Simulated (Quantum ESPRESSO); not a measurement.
**A self-consistent single point of B8O (Pm, 27 atoms in the cell) with Quantum ESPRESSO**

Method: PBEsol, GBRV 1.5 ultrasoft (PBESOL) pseudopotentials (plane waves; Quantum ESPRESSO).

This input was run:

```fortran
&control
  calculation = 'scf'
  prefix = 'B8O'
  outdir = './tmp'
  pseudo_dir = './'
  tprnfor = .true.
  tstress = .true.
/
&system
  ibrav = -12
  A = 5.12191000
  B = 5.30539000
  C = 7.34078015
  cosAC = -0.0428905366
  nat = 27
  ntyp = 2
  ecutwfc = 40
  ecutrho = 200
  occupations = 'smearing'
  smearing = 'fermi-dirac'
  degauss = 0.0036749
/
&electrons
  conv_thr = 1.0d-8
  mixing_beta = 0.3
/
ATOMIC_SPECIES
B     10.8100  b_pbesol_v1.4.uspp.F.UPF
O     15.9990  o_pbesol_v1.2.uspp.F.UPF
ATOMIC_POSITIONS angstrom
B     0.37505606    0.00000000    5.86927353
B     3.10534881    2.65269500    2.16815781
B     1.70691940    1.24745635    4.10082008
B     1.70691940    4.05793365    4.10082008
B     4.35052529    3.92275231    0.47304461
B     4.35052529    1.38263769    0.47304461
B     4.29944511    0.00000000    1.60204442
B     1.74260011    2.65269500    5.13924468
B     3.18717835    4.13693091    3.13140865
B     3.18717835    1.16845909    3.13140865
B     0.40621438    1.39234655    6.90447116
B     0.40621438    3.91304345    6.90447116
B     3.36647806    0.00000000    0.02266214
B     0.72640252    2.65269500    3.65410462
B     3.98896900    0.88175582    6.11276316
B     3.98896900    4.42363418    6.11276316
B     1.61665173    3.54919980    2.42499537
B     1.61665173    1.75619020    2.42499537
B     1.68036969    0.00000000    0.03879699
B     4.16405861    2.65269500    3.62704206
B     0.75677959    4.42787849    1.27619369
B     0.75677959    0.87751151    1.27619369
B     3.25931607    1.75274169    4.85849820
B     3.25931607    3.55264831    4.85849820
O     1.04842901    2.65269500    6.45995590
O     1.06691185    0.00000000    4.56073679
O     3.74033504    2.65269500    0.86358144
K_POINTS automatic
5 5 4  0 0 0
```

Output, abridged:

```
     G-vector sticks info
     --------------------
     sticks:   dense  smooth     PW     G-vecs:    dense   smooth      PW
     Sum        1547    1235    345                64241    45931    6963

     bravais-lattice index     =          -12
     lattice parameter (alat)  =       9.6790  a.u.
     unit-cell volume          =    1344.8946 (a.u.)^3
     number of atoms/cell      =           27
     number of atomic types    =            2
     number of electrons       =        90.00
     number of Kohn-Sham states=           54
     kinetic-energy cutoff     =      40.0000  Ry
     charge density cutoff     =     200.0000  Ry
     scf convergence threshold =      1.0E-08
     mixing beta               =       0.3000
     number of iterations used =            8  plain     mixing
     Exchange-correlation= SLA  PW   PSX  PSC
                           (   1   4  10   8   0   0   0)

     crystal axes: (cart. coord. in units of alat)
               a(1) = (   1.000000   0.000000   0.000000 )
               a(2) = (   0.000000   1.035823   0.000000 )
               a(3) = (  -0.061471   0.000000   1.431893 )

     reciprocal axes: (cart. coord. in units 2 pi/alat)
               b(1) = (  1.000000 -0.000000  0.042930 )
               b(2) = (  0.000000  0.965416 -0.000000 )
               b(3) = (  0.000000  0.000000  0.698376 )

     ./b_pbesol_v1.4.uspp.F.UPF
     Pseudo is Ultrasoft + core correction, Zval =  3.0
     Using radial grid of  781 points,  4 beta functions with:
     Q(r) pseudized with  8 coefficients,  rinner =    1.100   1.100   1.100

     ./o_pbesol_v1.2.uspp.F.UPF
     Pseudo is Ultrasoft + core correction, Zval =  6.0
     Using radial grid of  737 points,  5 beta functions with:
     Q(r) pseudized with  8 coefficients,  rinner =    0.900   0.900   0.900
                                                       0.900   0.900

     atomic species   valence    mass     pseudopotential
     B                 3.00    10.81000     B ( 1.00)
     O                 6.00    15.99900     O ( 1.00)

      2 Sym. Ops. (no inversion) found

   Cartesian axes

     site n.     atom                  positions (alat units)
         1        B      tau(   1) = (   0.0732258   0.0000000   1.1459150  )
         2        B      tau(   2) = (   0.6062873   0.5179113   0.4233104  )
         3        B      tau(   3) = (   0.3332584   0.2435530   0.8006427  )
         4        B      tau(   4) = (   0.3332584   0.7922696   0.8006427  )
         5        B      tau(   5) = (   0.8493951   0.7658769   0.0923571  )
         6        B      tau(   6) = (   0.8493951   0.2699457   0.0923571  )
   [... 16 lines left out ...]
        23        B      tau(  23) = (   0.6363478   0.3422047   0.9485716  )
        24        B      tau(  24) = (   0.6363478   0.6936179   0.9485716  )
        25        O      tau(  25) = (   0.2046949   0.5179113   1.2612396  )
        26        O      tau(  26) = (   0.2083035   0.0000000   0.8904367  )
        27        O      tau(  27) = (   0.7302618   0.5179113   0.1686054  )

     number of k points=    33  Fermi-Dirac smearing, width (Ry)=  0.0037
                       cart. coord. in units 2pi/alat
        k(    1) = (   0.0000000   0.0000000   0.0000000), wk =   0.0200000
        k(    2) = (   0.0000000   0.0000000   0.1745941), wk =   0.0400000
        k(    3) = (   0.0000000   0.0000000  -0.3491882), wk =   0.0200000
   [... 30 lines left out ...]

     Dense  grid:    64241 G-vectors     FFT dimensions: (  45,  45,  64)

     Smooth grid:    45931 G-vectors     FFT dimensions: (  40,  45,  60)

     Initial potential from superposition of free atoms

     starting charge      89.9932, renormalised to      90.0000

     Self-consistent Calculation

     iteration #  1     ecut=    40.00 Ry     beta= 0.30
     Davidson diagonalization with overlap
     ethr =  1.00E-02,  avg # of iterations =  2.0

     total energy              =    -249.95438269 Ry
     estimated scf accuracy    <       2.18216440 Ry

     iteration #  2     ecut=    40.00 Ry     beta= 0.30
     Davidson diagonalization with overlap
     ethr =  2.42E-03,  avg # of iterations =  1.0

     total energy              =    -249.83174974 Ry
     estimated scf accuracy    <       0.54108503 Ry

     iteration #  3     ecut=    40.00 Ry     beta= 0.30
     Davidson diagonalization with overlap
     ethr =  6.01E-04,  avg # of iterations =  2.3

     total energy              =    -249.88165825 Ry
     estimated scf accuracy    <       0.06471972 Ry

   [... 7 blocks of this kind left out ...]

     iteration # 11     ecut=    40.00 Ry     beta= 0.30
     Davidson diagonalization with overlap
     ethr =  2.76E-10,  avg # of iterations =  3.0

     total energy              =    -249.88907916 Ry
     estimated scf accuracy    <       0.00000023 Ry

     iteration # 12     ecut=    40.00 Ry     beta= 0.30
     Davidson diagonalization with overlap
     ethr =  2.59E-10,  avg # of iterations =  2.0

     End of self-consistent calculation

          k = 0.0000 0.0000 0.0000 (  5731 PWs)   bands (ev):

   -14.0022 -13.8206 -13.5056  -6.6757  -6.4885  -3.7028  -3.6355  -2.5760
    -2.5560  -2.2347  -2.0840  -1.9726  -1.8046  -1.1840  -0.3488  -0.2185
     0.1165   0.2197   0.7941   1.1733   1.2289   1.2948   1.9265   2.3634
     2.9189   2.9485   3.2161   3.2507   3.8323   4.0875   4.2305   4.4958
     4.5184   4.7389   4.9614   5.3115   5.5939   5.9441   6.0658   6.3937
     6.7179   6.8809   7.6700   7.6855   7.7167  11.3852  11.3924  11.9822
    12.1531  12.7764  13.2371  14.1303  14.2686  14.5298

          k = 0.0000 0.0000 0.1746 (  5736 PWs)   bands (ev):

   -13.9985 -13.8255 -13.5044  -6.6812  -6.5025  -3.6213  -3.4725  -2.8690
    -2.7166  -2.2974  -2.0059  -1.6723  -1.6721  -1.2143  -0.4759  -0.2822
    -0.1571   0.2403   0.6540   1.2768   1.4011   1.4837   2.3237   2.4077
     2.5408   2.7929   2.9673   3.3374   3.5195   4.0989   4.2732   4.6060
     4.6657   4.9565   5.2601   5.4378   5.5914   5.9357   5.9826   6.4941
     6.5212   6.9528   7.3606   7.4104   7.6787  11.4536  11.7341  12.2870
    12.3253  12.6378  13.1066  14.1146  14.2696  14.2803

   [... 31 blocks of this kind left out ...]

     the Fermi energy is     9.0311 ev

!    total energy              =    -249.88907921 Ry
     estimated scf accuracy    <          3.2E-09 Ry
     smearing contrib. (-TS)   =      -0.00000000 Ry
     internal energy E=F+TS    =    -249.88907921 Ry

     The total energy is F=E-TS. E is the sum of the following terms:
     one-electron contribution =      -0.54041927 Ry
     hartree contribution      =      52.76989411 Ry
     xc contribution           =     -93.37461502 Ry
     ewald contribution        =    -208.74393903 Ry

     convergence has been achieved in  12 iterations

     Forces acting on atoms (cartesian axes, Ry/au):

     atom    1 type  1   force =     0.00222685    0.00000000   -0.00291182
     atom    2 type  1   force =     0.00108102    0.00000000    0.00039755
     atom    3 type  1   force =    -0.00051759   -0.00244623    0.00139769
     atom    4 type  1   force =    -0.00051759    0.00244623    0.00139769
     atom    5 type  1   force =    -0.00034664   -0.00159438    0.00151316
     atom    6 type  1   force =    -0.00034664    0.00159438    0.00151316
   [... 16 lines left out ...]
     atom   23 type  1   force =    -0.00093273    0.00142719   -0.00237317
     atom   24 type  1   force =    -0.00093273   -0.00142719   -0.00237317
     atom   25 type  2   force =     0.00100332    0.00000000    0.00042732
     atom   26 type  2   force =    -0.00076951    0.00000000   -0.00097515
     atom   27 type  2   force =    -0.00073166    0.00000000   -0.00185550

     Total force =     0.016504     Total SCF correction =     0.000043

          total   stress  (Ry/bohr**3)                   (kbar)     P=      -10.29
  -0.00006137   0.00000000   0.00001091           -9.03        0.00        1.60
   0.00000000  -0.00007953   0.00000000            0.00      -11.70        0.00
   0.00001091   0.00000000  -0.00006889            1.60        0.00      -10.13

   JOB DONE.
```

The run converged in 12 iterations.

The starting cell comes from a database of computed structures (which also holds hypothetical and non-ambient phases and stackings), without a prior relaxation at this level.

Cost on one core of a shared machine: roughly 5 min.
